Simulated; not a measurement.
## Response to strain in SnO2

The reference is SnO2 in the rutile structure (space group P4_2/mnm, No. 136; a = 4.8275 Å, c = 3.2382 Å). Axes: x, y, z lie along a, b, c of the conventional cell.

Strains are applied to the cell and any free atomic positions relax.

Calculations: PBE (PAW, spin-orbit coupling left out).

Candidates:
(a) isotropic strain +4.99 %
(b) uniaxial strain ε_yy = +3.60 %
(c) strain tensor (xx, yy, zz, yz, xz, xy) = (+1.28, −0.57, −0.89, +1.22, −0.73, +0.69) %
(d) tensor shear ε_xy = +0.89 %

Notes on the quantities. energy relative to the base: free energy F.

### Question
Order them by energy relative to the base, lowest first.

### Answer
(d) tensor shear ε_xy = +0.89 % (+2.2 meV/atom), (c) strain tensor (xx, yy, zz, yz, xz, xy) = (+1.28, −0.57, −0.89, +1.22, −0.73, +0.69) % (+5.4 meV/atom), (b) uniaxial strain ε_yy = +3.60 % (+10 meV/atom), (a) isotropic strain +4.99 % (+126 meV/atom)

Stability against distortions was not tested. All final runs are without spin polarisation.
